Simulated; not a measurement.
Adsorption energy and surface dipole of F on the 1x1 (100) surface of monoclinic ZrO2 (cut with top plane 2 O), one in a 1x1 cell, started at the site 'over Zr at depth 1.1 Å', worked from the runs' numbers; total energies count from the potentials' own zero.

Host crystal: monoclinic ZrO2, with a band gap (PBE, scalar-relativistic without spin-orbit coupling).

These are PBE (plane waves to 420 eV, PAW) values and carry that method's errors.

Slab: 25 atoms, 9.4 Å thick at the start under the adsorbate (thin: gaps and levels are the slab's own); k 4x4x1, smearing 0.01 eV, dipole-corrected; 12 atoms held, the rest relaxed; no symmetry held; spin-polarised, ending with about 1.0 μB a cell, a value that depends on the mesh; orders that need a larger cell were not tried, no spin-orbit, no U, no dispersion correction. The slab shows no gap over 0.04 eV on its mesh. It is one chosen start, not shown to be the lowest state of the adsorbate.

```csv
quantity,value
slab with the adsorbate,-43394.538 eV
"clean slab, same cell and mesh",-42587.328 eV
"reference, ½ F2(g)",-805.593 eV
area of the cell,28.19 Å²
change of the step from the bottom to the top vacuum level,1.523 eV
```

Task: What is the adsorption energy against this reference?

Result: E(slab + adsorbate) − E(slab) − E(reference) = -1.62 eV, so in this state the adsorbate is more stable than in the reference, at a coverage of 3.55 a nm².

Task: What dipole does adsorption add to the slab along the outward normal (Helmholtz relation, ε₀ = 0.005526 e/(V·Å))?

Result: p = −ε₀·A·ΔV = -0.237 e·Å = -1.14 D; its negative end points to the vacuum, which raises the vacuum level.
